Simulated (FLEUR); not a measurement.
**Converging the basis cutoff: PbTe (I4mm, 2 atoms in the cell)**

```
PbTe
1.0
    0.00000     3.22031     3.22031
    3.22031     0.00000     3.22031
    3.22031     3.22031     0.00000
Te Pb
1 1
Direct
  0.50776   0.50776   0.49224
  0.00000   0.00000   0.00000
```

Level of theory: PBE, all-electron FLAPW (FLEUR), scalar-relativistic valence in FLEUR.

Base settings: Kmax = 4.5 1/bohr; GmaxXC = 22.5 1/bohr; xcFunctional = pbe; jspins = 1; l_soc = F; mode = hist; fermiSmearingEnergy = 0.00183747 Htr; mesh (inpgen div1-3) = 3 3 3; inpgen gamma flag = false; Gmax = 22.5 1/bohr.

Moved along: Gmax, GmaxXC.

The second cell is the first with its lattice scaled by 0.98.

The mesh stays at the base's, so the ladder's end is converged at best in this setting alone.

Only quantities that move along the ladder and can be compared are tabulated.

Core times come from one kind of shared machine, to one figure; runs under 30 s give none.

The starting cell has typed, rounded lattice constants, without a prior relaxation at this level. Its lattice was rescaled by up to half a per cent. One atom was moved a little off its site on purpose. Values depend on the basis (sphere radii, cutoffs, local orbitals), which need not be converged.

| Kmax | free energy less the last step's (meV/atom) | energy of the compressed cell less the first (meV/atom) | core time / last (rough) |
|---|---|---|---|
| 2.66 1/bohr | 488.28 | 2.53 | – |
| 2.85 1/bohr | 247.48 | 38.86 | – |
| 3.02 1/bohr | 125.58 | 65.13 | – |
| 3.18 1/bohr | 68.72 | 52.40 | – |
| 3.34 1/bohr | 34.95 | 52.68 | 0.1 |
| 3.49 1/bohr | 19.82 | 51.87 | 0.1 |
| 3.76 1/bohr | 6.57 | 53.07 | 0.1 |
| 4.02 1/bohr | 2.18 | 52.75 | 0.2 |
| 4.27 1/bohr | 0.74 | 52.82 | 0.2 |
| 4.5 1/bohr | 0.28 | 52.81 | 0.3 |
| 4.72 1/bohr | 0.11 | 52.82 | 0.3 |
| 4.93 1/bohr | 0.05 | 52.81 | 0.4 |
| 5.23 1/bohr | 0.02 | 52.81 | 0.4 |
| 5.51 1/bohr | 0.01 | 52.81 | 0.6 |
| 5.95 1/bohr | 0.00 | 52.80 | 1 |

Coarsest Kmax that holds the energy of the compressed cell less the first within 2 meV/atom of the last step, with all finer ones: 3.18 1/bohr; the step before is off by 12 meV/atom.

Coarsest Kmax that holds the free energy within 2 meV/atom of the last step, with all finer ones: 4.27 1/bohr, at about 0.2 of the last step's time; the step before is off by 2.2 meV/atom.

The energy difference between the two cells stays within 1 meV/atom of the last step's from 3.18 1/bohr on, the total only from 4.27 1/bohr on: much of the error is common to both cells and cancels.
